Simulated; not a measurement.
Starting structure for the (221) surface of fcc Pt in its 1x1 cell, outermost plane spacing 0.66 Å in the ideal cut.

```yaml
crystal:
  lattice:
    - [2.80721, 0.00000, 0.00000]
    - [0.00000, 8.42164, 0.00000]
    - [0.00000, 0.00000, 26.00000]
  atoms:
    - { symbol: Pt, position: [0.50000, 0.72222, 0.30913] }
    - { symbol: Pt, position: [0.00000, 0.44444, 0.33458] }
    - { symbol: Pt, position: [0.50000, 0.16667, 0.36003] }
    - { symbol: Pt, position: [0.00000, 0.88889, 0.38548] }
    - { symbol: Pt, position: [0.50000, 0.61111, 0.41093] }
    - { symbol: Pt, position: [0.00000, 0.33333, 0.43638] }
    - { symbol: Pt, position: [0.50000, 0.05556, 0.46183] }
    - { symbol: Pt, position: [0.00000, 0.77778, 0.48728] }
    - { symbol: Pt, position: [0.50000, 0.50000, 0.51272] }
    - { symbol: Pt, position: [0.00000, 0.22222, 0.53817] }
    - { symbol: Pt, position: [0.50000, 0.94444, 0.56362] }
    - { symbol: Pt, position: [0.00000, 0.66667, 0.58907] }
    - { symbol: Pt, position: [0.50000, 0.38889, 0.61452] }
    - { symbol: Pt, position: [0.00000, 0.11111, 0.63997] }
    - { symbol: Pt, position: [0.50000, 0.83333, 0.66542] }
    - { symbol: Pt, position: [0.00000, 0.55556, 0.69087] }
```

Level of theory: PBE (plane waves to 420 eV, PAW).

Model: 16-atom slab, 9.9 Å thick at the start (thin: gaps and levels are the slab's own), 13x5x1 mesh, Fermi-Dirac 0.1 eV, dipole correction, all atoms relaxed; start symmetry kept, larger cells not searched; no spin, no spin-orbit, no U.

Question: Which atoms move most when this structure relaxes, how far, and what energy is gained?

Answer: the energy falls by 0.46 eV. Moves over a fifth of the largest (Å, atoms counted from 1):

```
atom    Δx     Δy     Δz
----  ----  -----  -----
Pt1   0.00  -0.21   0.17
Pt16  0.00   0.21  -0.17
Pt4   0.00   0.05  -0.16
Pt13  0.00  -0.05   0.16
Pt2   0.00  -0.13   0.03
Pt15  0.00   0.13  -0.03
Pt5   0.00   0.01   0.08
Pt12  0.00  -0.01  -0.08
Pt6   0.00  -0.03   0.05
Pt11  0.00   0.03  -0.05
```

Path of the relaxation:

```json
[
 {"step": "1", "E − E_final (eV)": "0.457", "largest force component (eV/Å)": "0.841"},
 {"step": "2", "E − E_final (eV)": "0.046", "largest force component (eV/Å)": "0.387"},
 {"step": "3", "E − E_final (eV)": "0.006", "largest force component (eV/Å)": "0.167"},
 {"step": "4", "E − E_final (eV)": "0.004", "largest force component (eV/Å)": "0.089"},
 {"step": "5", "E − E_final (eV)": "0.000", "largest force component (eV/Å)": "0.011"},
 {"step": "6", "E − E_final (eV)": "0.000", "largest force component (eV/Å)": "0.011"}
]
```
